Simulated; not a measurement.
Start of a relaxation of (Al,B)As alloy cell Al15As16B (zinc blende start), prepared with a machine-learned potential:

```xyz
32
Lattice="-5.6759 5.6759 5.6759 5.6759 -5.6759 5.6759 5.6759 5.6759 -5.6759" Properties=species:S:1:pos:R:3 pbc="T T T"
Al     5.6760     2.8380    -2.8380
Al     5.6887     0.0418     0.0418
Al     5.6760    -2.8380     2.8380
Al     2.7962     5.7177    -2.8507
Al     0.0128    -0.0418    -0.0418
Al     2.8798     2.8507     0.0418
Al     2.8798     0.0418     2.8507
B      5.6759     2.8380     2.8380
Al     2.7962    -2.8507     5.7177
Al    -0.0128     5.7177    -0.0418
Al     0.0000     2.8380     2.8380
Al     2.8798     5.6342     2.8252
Al    -0.0128    -0.0418     5.7177
Al     2.8797     2.8252     5.6342
Al    -2.8798     5.6342     2.8507
Al    -2.8798     2.8507     5.6342
As     1.4343    -1.4037     4.2590
As     6.9201     1.5939     1.5939
As     1.4343     4.2590    -1.4037
As    -1.4210     1.4037     4.2722
As     1.4210     1.4037     1.4037
As     4.4318     4.0821     1.5939
As     4.4318     1.5939     4.0821
As    -4.4318     4.0821     4.0821
As    -1.4210     4.2722     1.4037
As     1.4343     7.0797     1.4170
As     1.4210     4.2722     4.2722
As     4.2417    -4.2590     4.2722
As     1.4343     1.4170     7.0797
As     4.2417     4.2722    -4.2590
As     4.2417     1.4037    -1.4170
As     4.2417    -1.4170     1.4037
```

All values below come from PBE (plane waves to 420 eV, PAW). Scalar-relativistic, without spin–orbit coupling. Its k-point mesh 3×3×3, Fermi–Dirac width 0.01 eV.

Held fixed: nothing of the cell; free forces relaxed under 0.03 eV/Å.

Problem. What does it relax into, and how much energy is released?

Solution. The energy falls by 0.048 eV, and the end has space group I-43m, which the start had and the run cannot lower.

```xyz
32
Lattice="-5.6712 5.6712 5.6712 5.6712 -5.6712 5.6712 5.6712 5.6712 -5.6712" Properties=species:S:1:pos:R:3 pbc="T T T"
Al     5.6712     2.8356    -2.8356
Al     5.6554     0.0552     0.0552
Al     5.6712    -2.8356     2.8356
Al     2.7804     5.7265    -2.8198
Al    -0.0158    -0.0552    -0.0552
Al     2.8908     2.8198     0.0552
Al     2.8908     0.0552     2.8198
B      5.6712     2.8356     2.8356
Al     2.7804    -2.8198     5.7265
Al     0.0158     5.7265    -0.0552
Al     0.0000     2.8356     2.8356
Al     2.8908     5.6160     2.8514
Al     0.0158    -0.0552     5.7265
Al     2.8908     2.8514     5.6160
Al    -2.8908     5.6160     2.8198
Al    -2.8908     2.8198     5.6160
As     1.4475    -1.3881     4.2393
As     6.9230     1.5839     1.5839
As     1.4475     4.2393    -1.3881
As    -1.4037     1.3881     4.2831
As     1.4037     1.3881     1.3881
As     4.4195     4.0873     1.5839
As     4.4195     1.5839     4.0873
As    -4.4195     4.0873     4.0873
As    -1.4037     4.2831     1.3881
As     1.4475     7.0593     1.4319
As     1.4037     4.2831     4.2831
As     4.2237    -4.2393     4.2831
As     1.4475     1.4319     7.0593
As     4.2237     4.2831    -4.2393
As     4.2237     1.3881    -1.4319
As     4.2237    -1.4319     1.3881
```
